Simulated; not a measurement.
(Sr,Ba)TiO3: Ba3SrTi4O12

A 20-atom cell of (Sr,Ba)TiO3 started in the perovskite structure, site fractions Sr 0.250, Ba 0.750, short-range order -0.33 in the first shell of the mixed sites (0 is random, a negative value favours unlike neighbours), space group Pm at the end.

These are PBE (plane waves to 420 eV, PAW) values and carry that method's errors. Scalar-relativistic, without spin–orbit coupling; the runs are not spin-polarised; PBE gaps are too small against experiment. Its k-point mesh 4×4×3, Fermi–Dirac width 0.01 eV.

```
Quantity                                                                                                                                                                                                                  Result
----------------------------------------------  --------------------------------------------------------------------------------------------------------------------------------------------------------------------------------
volume per atom                                                                                                                                                                                                         13.11 Å³
Ba–O bonds                                                                                                                                                                          2.861 Å on average, from 2.763 to 2.983 (36)
Ba–Ti bonds                                                                                                                                                                         3.497 Å on average, from 3.406 to 3.610 (24)
O–Ti bonds                                                                                                                                                                          2.023 Å on average, from 1.864 to 2.195 (24)
O–Sr bonds                                                                                                                                                                          2.834 Å on average, from 2.678 to 3.049 (12)
check of the structure type                     not passed: over a tenth of the atoms count other neighbours than the ideal type within 1.2 times their shortest bond (scaled by covalent radii), so no mixing enthalpy is given
PBE gap over the mesh and listed points off it                                                                                                                                                                           2.51 eV
```

```
CELL_PARAMETERS angstrom
      4.04667     4.04553    -0.01905
     -4.02628     4.02511     0.00028
     -0.01931    -0.01878     8.04876
ATOMIC_POSITIONS crystal
  Ba 0.98954 0.00037 0.00385
  Sr 0.97950 0.00047 0.50715
  Ba 0.49046 0.50037 0.00375
  Ba 0.49024 0.50038 0.50333
  Ti 0.47637 0.00042 0.26231
  Ti 0.47500 0.00041 0.75694
  Ti 0.97787 0.50040 0.26286
  Ti 0.97717 0.50044 0.75728
  O  0.50471 0.00021 0.99106
  O  0.51183 0.00036 0.49350
  O  0.00501 0.50037 0.99100
  O  0.00628 0.50011 0.49369
  O  0.25927 0.75545 0.24952
  O  0.25744 0.75635 0.74230
  O  0.76216 0.25295 0.25009
  O  0.76221 0.25246 0.74187
  O  0.25930 0.24507 0.24947
  O  0.25735 0.24403 0.74237
  O  0.76221 0.74754 0.25022
  O  0.76239 0.74818 0.74177
```
